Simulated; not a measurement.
We consider AlB2-type AlB2, described by BLYP (PAW).

Run with plane-wave cutoff 520 eV, 24×24×18 k mesh (along the axes of the cell as run), Fermi–Dirac smearing 0.05 eV, scalar-relativistic PAW data made under PBE.

Energies at three volumes about the minimum:

```tsv
V (Å³/atom)	E − E_lowest (meV/atom)
8.612	1.81
8.788	0.00
8.964	1.68
```

Problem. Fit a parabola by hand: where is the minimum, and what is the bulk modulus?

Solution. Slopes: (0.00 − 1.81)/(8.788 − 8.612) = -10.284 and (1.68 − 0.00)/(8.964 − 8.788) = 9.545 meV/Å³. Curvature E″ = 2 × (9.545 − (-10.284))/(8.964 − 8.612) = 112.665 meV/Å⁶. From the middle of the first interval, the slope vanishes at V0 = 8.7000 − (-10.284)/112.665 = 8.791 Å³/atom. B = V0 E″ = 8.791 × 112.665 meV/Å³ × 0.1602 GPa per meV/Å³ = 159 GPa. The full Birch–Murnaghan fit to all volumes gives V0 = 8.788 Å³/atom and B0 = 159 GPa.

Shape and atoms are relaxed at each volume.

Measured, for comparison: bulk modulus 170 ± 1 GPa (300 K, not corrected to a static lattice, Al-deficient sample, Al0.89B2; as tabulated in Loa et al. (2002), arXiv:cond-mat/0206051). Computed (rounded) less measured: bulk modulus -6 %.

Note: the bulk modulus comes from volumes at which shape and atoms were relaxed.
